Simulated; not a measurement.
The slab is rutile TiO2(110), 1x3 cell, 3 trilayers, lowest trilayer fixed; cell 6.5 x 8.9 Å; three cation sites carry F and three O sites H, as after HF; about 9 Å thick over the host's atoms, 18 atoms held. The numbers are results of PBE-D3(BJ) (plane waves to 420 eV, PAW), not measurements. k mesh 2 x 2 x 1. The slab states were run without spin polarisation. No Hubbard U. Results hold for this slab, coverage and mesh. Energies are static: no zero-point or thermal part. Each state was relaxed from one prepared geometry.

One SiH4 a cell is brought to rutile TiO2(110) with three F and three H. Relaxed result near the molecule:

```
atom     x (Å)  y (Å)   z (Å)
------  ------  -----  ------
O(0)    -0.067  0.033  10.112
O(18)   -0.062  2.983  10.100
F(54)    3.600  0.028  10.732
F(55)    3.587  2.986  10.732
H(57)   -0.810  0.041  10.745
H(58)   -0.763  2.970  10.780
Si(a0)   0.958  2.405  13.099
H(a1)    1.353  3.789  12.711
H(a2)    1.162  2.212  14.565
H(a3)   -0.505  2.223  12.813
H(a4)    1.732  1.393  12.331
```

Problem. What is the adsorption energy against the free SiH4 and the slab before, and how much of it is dispersion?

Solution. -0.26 eV (negative: bound); the D3 term gives -0.25 eV of it. Its closest contacts to the rest of the cell: H(a3)...H(58) 2.18 Å, H(a4)...F(54) 2.81 Å, H(a3)...O(18) 2.85 Å.
